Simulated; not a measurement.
Consider BeNi in the CsCl type structure (space group Pm-3m, No. 221; a = 2.583 Å; non-magnetic; a cell from a computed database, its experimental status unchecked). Axes: x, y, z lie along the cube axes.

Level of theory: PBEsol, PAW, cutoff 420 eV, no SOC.

Base values:

| Property | Value |
|---|---|
| Shortest interatomic distance | 223.7 pm |

Modification: a free-standing slab of 6 layers (12 atoms, 2 a layer) is cut normal to [110], with 15 Å of vacuum and the in-plane cell held at bulk.

Q: Predict the new excess energy per area of both faces.

A: The excess energy per area of both faces (slab less bulk energy over the cell's area: twice a surface energy) comes out as 5.2 J/m² (uncertain by up to 0.2 J/m²).

Q: How does this affect the change of the spacing d23 from its bulk value of 1.827 Å?

A: The change of the spacing d23 from its bulk value of 1.827 Å amounts to -0.3 %.

Q: Estimate the effect on the shortest interatomic distance.

A: The shortest interatomic distance shrinks by 5.66 pm, from 223.7 pm to 218.1 pm.

Slab and bulk use different k-meshes, which limits the precision of the excess energy. No phonon test of stability was made. Seeded moments were not kept for the base. The final runs are not spin-polarised.
